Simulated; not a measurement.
## InAs: strain tensor (xx, yy, zz, yz, xz, xy) = (+0.06, −0.25, −0.56, −0.34, −0.23, +0.14) %

Consider InAs in the zinc blende structure (space group F-43m, No. 216; a = 6.108 Å). Axes: x, y, z lie along the cube axes.

Modification: the symmetric strain tensor [0.0006 0.0014 -0.0023; 0.0014 -0.0025 -0.0034; -0.0023 -0.0034 -0.0056], atoms relaxed at fixed cell.

Calculations: r2SCAN (plane waves to 500 eV, PAW, no spin-orbit coupling), earlier PAW set. Γ-centred 9×9×9 mesh, Fermi–Dirac width 0.05 eV.

```json
[
 {"quantity": "volume per atom", "base": "28.49 Å³", "changed": "28.28 Å³", "shift": "-0.21 Å³"},
 {"quantity": "space group", "base": "F-43m (No. 216)", "changed": "P1 (No. 1)", "shift": "–"},
 {"quantity": "shortest interatomic distance", "base": "2.645 Å", "changed": "2.636 Å", "shift": "-0.009 Å"},
 {"quantity": "energy relative to the base (free energy F)", "base": "0 meV/atom", "changed": "+0.6 meV/atom", "shift": "+0.6 meV/atom"},
 {"quantity": "band gap (direct, at Γ)", "base": "0.08 eV", "changed": "0.09 eV", "shift": "+0.01 eV"},
 {"quantity": "stress (xx, yy, zz, yz, xz, xy; compression positive)", "base": "–", "changed": "(0.33, 0.45, 0.56, 0.26, 0.17, -0.10) GPa", "shift": "–"}
]
```

No phonon test of stability was made. The zero or small gap of InAs can change with the level of theory.

The program is an electronic-structure code.
